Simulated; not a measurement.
Consider a 54-atom cell of (Zn,Mg)(S,Se) started in the zinc blende structure, site fractions Zn 0.667, Mg 0.333, S 0.296, Se 0.704, short-range order +0.06 among the nearest mixed sites of the first mixed sublattice (0 is random, a negative value favours unlike neighbours), space group P1 at the end. Its start:

```
CELL_PARAMETERS angstrom
     -0.00007     8.61158     8.61154
      8.61144     0.00006     8.61141
      8.61153     8.61154    -0.00003
ATOMIC_POSITIONS crystal
  Zn 0.00428 0.99633 0.99255
  Mg 0.99565 0.00598 0.33866
  Zn 0.00391 0.00689 0.66336
  Zn 0.00406 0.33639 0.98884
  Zn 0.00340 0.32502 0.33759
  Zn 0.00460 0.32791 0.67236
  Zn 0.00264 0.67013 0.00201
  Zn 0.00293 0.66829 0.32538
  Zn 0.00277 0.65576 0.67106
  Zn 0.33638 0.99387 0.00123
  Mg 0.32574 0.00875 0.33850
  Mg 0.32456 0.00734 0.66204
  Zn 0.33739 0.33603 0.98992
  Zn 0.33533 0.32544 0.33585
  Zn 0.32579 0.33934 0.67426
  Mg 0.32659 0.67215 0.00666
  Mg 0.33616 0.66887 0.32421
  Zn 0.33629 0.65538 0.67161
  Zn 0.66752 0.00123 0.99796
  Mg 0.66077 0.00640 0.33748
  Mg 0.66915 0.00183 0.66131
  Zn 0.66739 0.33293 0.99850
  Mg 0.66884 0.32619 0.33523
  Zn 0.65811 0.33564 0.67118
  Zn 0.65982 0.66971 0.00076
  Mg 0.66801 0.66613 0.33317
  Zn 0.66818 0.66435 0.66751
  Se 0.08516 0.08498 0.07471
  S  0.07841 0.08694 0.42398
  S  0.07702 0.08622 0.75122
  Se 0.08474 0.41705 0.08157
  Se 0.08371 0.41346 0.41974
  S  0.08443 0.41539 0.74972
  S  0.07690 0.75416 0.08408
  Se 0.07749 0.74529 0.42199
  Se 0.08315 0.75117 0.75027
  Se 0.41756 0.08663 0.07674
  S  0.41346 0.08938 0.41575
  Se 0.40939 0.09096 0.75387
  Se 0.41736 0.41079 0.08505
  Se 0.40962 0.41027 0.42514
  S  0.41530 0.41622 0.75030
  S  0.42084 0.75510 0.07756
  Se 0.41129 0.74933 0.42487
  Se 0.41872 0.74573 0.74740
  Se 0.75542 0.08403 0.07647
  S  0.75121 0.08204 0.41597
  Se 0.75508 0.08705 0.74951
  Se 0.75395 0.41960 0.07469
  Se 0.75600 0.40866 0.42374
  Se 0.75361 0.41401 0.74923
  Se 0.75392 0.75220 0.07415
  Se 0.75633 0.74722 0.41990
  Se 0.75367 0.74184 0.75320
```

The mixing enthalpy is taken against the end members in the zinc blende type (which need not be the stable form of MgS and MgSe), relaxed in the same cell and mesh, weighted by the products of the site fractions.

Level of theory: PBE (plane waves to 420 eV, PAW). Spin–orbit coupling is left out; PBE gaps are too small against experiment. Its k-point mesh 2×2×2 shifted by 0.5, 0.5, 0.5, Fermi–Dirac width 0.01 eV.

Question: Predict the alloy's volume, bond lengths, mixing enthalpy and gap.

Answer: 
| Property | Value |
|---|---|
| volume per atom | 23.56 Å³ |
| Se–Zn bonds (within 1.22 times the sum of covalent radii) | 2.488 Å on average, from 2.462 to 2.542 (53) |
| Mg–Se bonds (within 1.22 times the sum of covalent radii) | 2.568 Å on average, from 2.539 to 2.603 (23) |
| S–Zn bonds (within 1.22 times the sum of covalent radii) | 2.391 Å on average, from 2.350 to 2.428 (19) |
| Mg–S bonds (within 1.22 times the sum of covalent radii) | 2.456 Å on average, from 2.423 to 2.487 (13) |
| mixing enthalpy per site of the first mixed sublattice | 26 meV |
| departure of the mean lattice parameter from Vegard's line | under 0.15 %, inside the noise of the relaxations |
| PBE gap over the mesh and listed points off it | 1.63 eV |
